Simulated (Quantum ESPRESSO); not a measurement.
## Worked example: self-consistent single point of LaCu₂ (P6/mmm, 3 atoms in the cell) in Quantum ESPRESSO

Level of theory: LDA (PZ), GBRV 1.5 ultrasoft (LDA) pseudopotentials (plane waves; Quantum ESPRESSO 7.5).

Input as run:

```fortran
&CONTROL
   calculation = 'scf',
   prefix = 'lacu2',
   outdir = './tmp',
   pseudo_dir = './',
   verbosity = 'high',
   tprnfor = .true.,
   tstress = .true.,
/
&SYSTEM
   ibrav = 4,
   celldm(1) = 8.1263699379,
   celldm(3) = 0.895511744173,
   nat = 3,
   ntyp = 2,
   ecutwfc = 50,
   ecutrho = 400,
   occupations = 'smearing',
   smearing = 'fermi-dirac',
   degauss = 0.0036749,
/
&ELECTRONS
   conv_thr = 1.0e-11,
/
ATOMIC_SPECIES
La   138.9055  la_lda_v1.uspp.F.UPF
Cu    63.5460  cu_lda_v1.2.uspp.F.UPF
ATOMIC_POSITIONS {crystal}
La    0.0000000000    0.0000000000    0.0000000000
Cu    0.3333333333    0.6666666667    0.5000000000
Cu    0.6666666667    0.3333333333    0.5000000000
K_POINTS {automatic}
9 9 9  0 0 0
```

Log, with long lists cut:

```
     G-vector sticks info
     --------------------
     sticks:   dense  smooth     PW     G-vecs:    dense   smooth      PW
     Sum        1813     913    265                56255    19953    3209

     bravais-lattice index     =            4
     lattice parameter (alat)  =       8.1264  a.u.
     unit-cell volume          =     416.1900 (a.u.)^3
     number of atoms/cell      =            3
     number of atomic types    =            2
     number of electrons       =        49.00
     number of Kohn-Sham states=           30
     kinetic-energy cutoff     =      50.0000  Ry
     charge density cutoff     =     400.0000  Ry
     scf convergence threshold =      1.0E-11
     mixing beta               =       0.7000
     number of iterations used =            8  plain     mixing
     Exchange-correlation= SLA  PZ   NOGX NOGC
                           (   1   1   0   0   0   0   0)

     crystal axes: (cart. coord. in units of alat)
               a(1) = (   1.000000   0.000000   0.000000 )
               a(2) = (  -0.500000   0.866025   0.000000 )
               a(3) = (   0.000000   0.000000   0.895512 )

     reciprocal axes: (cart. coord. in units 2 pi/alat)
               b(1) = (  1.000000  0.577350 -0.000000 )
               b(2) = (  0.000000  1.154701  0.000000 )
               b(3) = (  0.000000 -0.000000  1.116680 )

     ./la_lda_v1.uspp.F.UPF
     Pseudo is Ultrasoft + core correction, Zval = 11.0
     Using radial grid of  995 points,  8 beta functions with:
     Q(r) pseudized with  8 coefficients,  rinner =    1.700   1.700   1.700
                                                       1.700   1.700   1.700
                                                       1.700

     ./cu_lda_v1.2.uspp.F.UPF
     Pseudo is Ultrasoft + core correction, Zval = 19.0
     Using radial grid of  867 points,  6 beta functions with:
     Q(r) pseudized with  8 coefficients,  rinner =    1.150   1.150   1.150
                                                       1.150   1.150

     atomic species   valence    mass     pseudopotential
     La               11.00   138.90550     La( 1.00)
     Cu               19.00    63.54600     Cu( 1.00)

     24 Sym. Ops., with inversion, found

     point group D_6h(6/mmm)
     there are 12 classes
   Cartesian axes

     site n.     atom                  positions (alat units)
         1        La     tau(   1) = (   0.0000000   0.0000000   0.0000000  )
         2        Cu     tau(   2) = (  -0.0000000   0.5773503   0.4477559  )
         3        Cu     tau(   3) = (   0.5000000   0.2886751   0.4477559  )

   Crystallographic axes

     site n.     atom                  positions (cryst. coord.)
         1        La     tau(   1) = (  0.0000000  0.0000000  0.0000000  )
         2        Cu     tau(   2) = (  0.3333333  0.6666667  0.5000000  )
         3        Cu     tau(   3) = (  0.6666667  0.3333333  0.5000000  )

     number of k points=    60  Fermi-Dirac smearing, width (Ry)=  0.0037
                       cart. coord. in units 2pi/alat
        k(    1) = (   0.0000000   0.0000000   0.0000000), wk =   0.0027435
        k(    2) = (   0.0000000   0.0000000   0.1240755), wk =   0.0054870
        k(    3) = (   0.0000000   0.0000000   0.2481511), wk =   0.0054870
   [... 57 lines left out ...]

     Dense  grid:    56255 G-vectors     FFT dimensions: (  54,  54,  48)

     Smooth grid:    19953 G-vectors     FFT dimensions: (  40,  40,  36)

     Initial potential from superposition of free atoms

     starting charge      46.9713, renormalised to      49.0000

     negative rho (up, down):  8.808E-02 0.000E+00

     Self-consistent Calculation

     iteration #  1     ecut=    50.00 Ry     beta= 0.70
     Davidson diagonalization with overlap

---- Real-time Memory Report at c_bands before calling an iterative solver
           545 MiB given to the printing process from OS
           113 MiB allocation reported by mallinfo(arena+hblkhd)
------------------
     ethr =  1.00E-02,  avg # of iterations =  3.5

     negative rho (up, down):  1.703E-02 0.000E+00

     total energy              =    -896.14689853 Ry
     estimated scf accuracy    <      16.83510724 Ry

     iteration #  2     ecut=    50.00 Ry     beta= 0.70
     Davidson diagonalization with overlap

---- Real-time Memory Report at c_bands before calling an iterative solver
           623 MiB given to the printing process from OS
           139 MiB allocation reported by mallinfo(arena+hblkhd)
------------------
     ethr =  1.00E-02,  avg # of iterations =  5.1

     negative rho (up, down):  2.706E-02 0.000E+00

     total energy              =    -907.91123450 Ry
     estimated scf accuracy    <      47.39470088 Ry

     iteration #  3     ecut=    50.00 Ry     beta= 0.70
     Davidson diagonalization with overlap

---- Real-time Memory Report at c_bands before calling an iterative solver
           623 MiB given to the printing process from OS
           140 MiB allocation reported by mallinfo(arena+hblkhd)
------------------
     ethr =  1.00E-02,  avg # of iterations =  2.8

     negative rho (up, down):  3.841E-02 0.000E+00

     total energy              =    -909.65235049 Ry
     estimated scf accuracy    <       8.41554862 Ry

   [... 30 blocks of this kind left out ...]

     iteration # 34     ecut=    50.00 Ry     beta= 0.70
     Davidson diagonalization with overlap

---- Real-time Memory Report at c_bands before calling an iterative solver
           629 MiB given to the printing process from OS
           144 MiB allocation reported by mallinfo(arena+hblkhd)
------------------
     ethr =  1.00E-13,  avg # of iterations =  3.2

     negative rho (up, down):  6.562E-02 0.000E+00

     total energy              =    -909.34286530 Ry
     estimated scf accuracy    <          1.3E-10 Ry

     iteration # 35     ecut=    50.00 Ry     beta= 0.70
     Davidson diagonalization with overlap

---- Real-time Memory Report at c_bands before calling an iterative solver
           629 MiB given to the printing process from OS
           144 MiB allocation reported by mallinfo(arena+hblkhd)
------------------
     ethr =  1.00E-13,  avg # of iterations =  4.0

     negative rho (up, down):  6.562E-02 0.000E+00

     End of self-consistent calculation

          k = 0.0000 0.0000 0.0000 (  2471 PWs)   bands (ev):

   -99.3718 -99.3608 -57.2193 -57.2193 -57.2165 -57.2058 -57.1645 -57.1645
   -20.1445  -3.6407  -3.6407  -3.5376   6.0760   8.6525   9.2638   9.2638
     9.3069   9.3069   9.4870   9.4870   9.7497   9.8750   9.8750  12.8346
    12.8346  13.1133  14.2915  14.3836  14.6920  14.6920

     occupation numbers
     1.0000   1.0000   1.0000   1.0000   1.0000   1.0000   1.0000   1.0000
     1.0000   1.0000   1.0000   1.0000   1.0000   1.0000   1.0000   1.0000
     1.0000   1.0000   1.0000   1.0000   1.0000   1.0000   1.0000   0.0097
     0.0097   0.0000   0.0000   0.0000   0.0000   0.0000

          k = 0.0000 0.0000 0.1241 (  2459 PWs)   bands (ev):

   -99.3718 -99.3608 -57.2193 -57.2193 -57.2166 -57.2058 -57.1645 -57.1645
   -20.1384  -3.6319  -3.6319  -3.6301   6.2673   8.7092   9.1930   9.1930
     9.3413   9.3413   9.4232   9.4232   9.7868   9.9083   9.9083  12.9711
    12.9711  13.1147  14.2622  14.2915  14.6958  14.6958

     occupation numbers
     1.0000   1.0000   1.0000   1.0000   1.0000   1.0000   1.0000   1.0000
     1.0000   1.0000   1.0000   1.0000   1.0000   1.0000   1.0000   1.0000
     1.0000   1.0000   1.0000   1.0000   1.0000   1.0000   1.0000   0.0006
     0.0006   0.0000   0.0000   0.0000   0.0000   0.0000

   [... 58 blocks of this kind left out ...]

     the Fermi energy is    12.6034 ev

!    total energy              =    -909.34286530 Ry
     estimated scf accuracy    <          5.2E-12 Ry
     smearing contrib. (-TS)   =      -0.00123073 Ry
     internal energy E=F+TS    =    -909.34163457 Ry

     The total energy is F=E-TS. E is the sum of the following terms:
     one-electron contribution =    -729.80274338 Ry
     hartree contribution      =     387.82299529 Ry
     xc contribution           =    -125.22447994 Ry
     ewald contribution        =    -442.13740654 Ry

     convergence has been achieved in  35 iterations

     negative rho (up, down):  6.562E-02 0.000E+00

     Forces acting on atoms (cartesian axes, Ry/au):

     atom    1 type  1   force =    -0.00000000   -0.00000000    0.00000000
   [... zero for the other atoms too ...]

     Total force =     0.000000     Total SCF correction =     0.000000

     negative rho (up, down):  6.562E-02 0.000E+00
          total   stress  (Ry/bohr**3)                   (kbar)     P=      -57.41
  -0.00041232   0.00000000   0.00000000          -60.66        0.00        0.00
   0.00000000  -0.00041232   0.00000000            0.00      -60.66        0.00
   0.00000000   0.00000000  -0.00034616            0.00        0.00      -50.92

   JOB DONE.
```

The run converged in 35 iterations.

The starting cell comes from a database of computed structures (which also holds hypothetical and non-ambient phases and stackings), without a prior relaxation at this level. Spin polarisation is off. With a pressure of about -6 GPa the cell is away from its equilibrium volume at this level.

Cost on one core of a shared machine: roughly 3 min.
